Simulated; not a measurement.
Method: PBE (plane waves to 420 eV, PAW).

Electrostatic potential energy of an electron, averaged over planes parallel to the surface, in eV from the highest filled level, for the (115) surface of germanium, 2 pairs of surface atoms bonded, H on a one-bond Ge at depth 0.8 Å, Cl on the other 5 dangling bonds (bottom of the slab: built like the top, H on every dangling bond, free):

| z (Å) | V (eV) |
|---|---|
| 3.95 | 4.77 |
| 4.24 | 4.77 |
| 4.52 | 4.77 |
| 4.80 | 4.77 |
| 5.08 | 4.77 |
| 5.37 | 4.77 |
| 5.65 | 4.77 |
| 5.93 | 4.77 |
| 6.21 | 4.77 |
| 6.50 | 4.77 |
| 6.78 | 4.76 |
| 7.06 | 4.75 |
| 7.34 | 4.71 |
| 7.62 | 4.63 |
| 7.91 | 4.44 |
| 8.19 | 3.97 |
| 8.47 | 3.76 |
| 8.75 | 3.44 |
| 9.04 | 2.02 |
| 9.32 | 0.54 |
| 9.60 | -0.25 |
| 9.88 | -1.16 |
| 10.17 | -2.19 |
| 10.45 | -2.77 |
| 10.73 | -3.15 |
| 11.01 | -3.59 |
| 11.30 | -3.64 |
| 11.58 | -3.45 |
| 11.86 | -3.30 |
| 12.14 | -3.28 |
| 12.43 | -3.09 |
| 12.71 | -2.93 |
| 12.99 | -3.02 |
| 13.27 | -3.16 |
| 13.56 | -3.09 |
| 13.84 | -3.01 |
| 14.12 | -3.09 |
| 14.40 | -3.18 |
| 14.69 | -3.06 |
| 14.97 | -2.96 |
| 15.25 | -3.08 |
| 15.53 | -3.17 |
| 15.81 | -3.06 |
| 16.10 | -3.02 |
| 16.38 | -3.14 |
| 16.66 | -3.19 |
| 16.94 | -3.03 |
| 17.23 | -2.93 |
| 17.51 | -3.10 |
| 17.79 | -3.28 |
| 18.07 | -3.35 |
| 18.36 | -3.61 |
| 18.64 | -3.72 |
| 18.92 | -3.52 |
| 19.20 | -2.94 |
| 19.49 | -2.53 |
| 19.77 | -1.85 |
| 20.05 | -0.86 |
| 20.33 | -0.12 |
| 20.62 | -0.17 |
| 20.90 | -0.10 |
| 21.18 | 0.62 |
| 21.46 | 1.30 |
| 21.75 | 1.96 |
| 22.03 | 2.63 |
| 22.31 | 3.24 |
| 22.59 | 4.12 |
| 22.87 | 5.21 |
| 23.16 | 5.87 |
| 23.44 | 6.09 |
| 23.72 | 6.18 |
| 24.00 | 6.21 |
| 24.29 | 6.22 |
| 24.57 | 6.22 |
| 24.85 | 6.23 |
| 25.13 | 6.23 |
| 25.42 | 6.23 |
| 25.70 | 6.23 |
| 25.98 | 6.23 |
| 26.26 | 6.23 |
| 26.55 | 6.23 |

Model: 52-atom slab, 14.4 Å thick at the start with caps and adatoms, 4x3x1 mesh, Fermi-Dirac 0.025 eV, dipole correction, 8 atoms held, the rest relaxed; no symmetry held; no spin, no spin-orbit, no U. It is one candidate, not shown to be the stable structure of the face.

The surface cell has an area of 86.20 Å². What dipole along the normal does the step between the two vacuum levels imply?

the top vacuum level lies 1.45 eV above the bottom one; p = −ε₀ A ΔV (ε₀ = 0.005526 e/(V·Å)) gives -0.69 e·Å a cell.
